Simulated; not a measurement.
How the band gap of ZrO2 (Pnma, No. 62, 12 atoms in the cell; start mp-755089; a measured phase of this formula has another space group) moves with the method

No measured value is used here.

Unless a cell is named, each level is at its own relaxed cell (PBEsol 11.77, r²SCAN+rVV10 11.83 Å³/atom).

### Question
Put these levels in order of the band gap that they give for ZrO2 (Pnma, No. 62, 12 atoms in the cell; start mp-755089; a measured phase of this formula has another space group), smallest first: HSE06, PBE0, PBEsol, r²SCAN+rVV10.

### Answer
PBEsol (4.14 eV), r²SCAN+rVV10 (4.69 eV), HSE06 (5.86 eV), PBE0 (6.63 eV)

Computed values are for a static lattice. Levels without +SOC have no spin–orbit coupling; where heavier elements are present it shifts gaps, mostly down, and can invert bands.  Values are at the level's own equilibrium cell; HSE06 at the PBEsol cell; PBE0 at the PBEsol cell. Cutoffs and k meshes differ between the levels. The program's density-functional and Hartree–Fock values are scalar-relativistic unless marked +SOC, with PAW data made under PBE.

A start named mp-… is a Materials Project structure, which need not be a measured phase.
